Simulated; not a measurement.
KNbO₃ (model structure, started from the tetragonal perovskite type, P4mm, No. 99, 5 atoms in the cell; like a known high-temperature phase), treated with r²SCAN+rVV10 (plane waves, PAW).

Settings: plane-wave cutoff 560 eV, 8×8×8 k mesh, Fermi–Dirac smearing 0.01 eV, no spin polarisation, scalar-relativistic PAW data made under PBE.

Cell (relaxed at this level):

```yaml
crystal:
  lattice:
    - [3.97013, 0.00000, 0.00000]
    - [0.00000, 3.97013, 0.00000]
    - [0.00000, 0.00000, 4.07269]
  atoms:
    - { symbol: Nb, position: [0.50000, 0.50000, 0.44983] }
    - { symbol: K, position: [0.00000, 0.00000, 0.93330] }
    - { symbol: O, position: [0.50000, 0.50000, 0.90500] }
    - { symbol: O, position: [0.50000, 0.00000, 0.40894] }
    - { symbol: O, position: [0.00000, 0.50000, 0.40894] }
```

Task: Predict the band gap and smallest direct gap on the k points sampled.

Result: 
band gap: 2.00 eV
smallest direct gap on the k points sampled: 2.90 eV

Note: held by symmetry at 0 K, a high-temperature phase can be a saddle point.

Spin–orbit coupling is not included.

Computed values are for the static lattice.

It cost very roughly 40 core-seconds of CPU time.

A model structure was made by putting elements into a prototype or built by hand; here it ended with the formula and space group of a phase in our tables.

The program is a quantum-chemistry and plane-wave code.
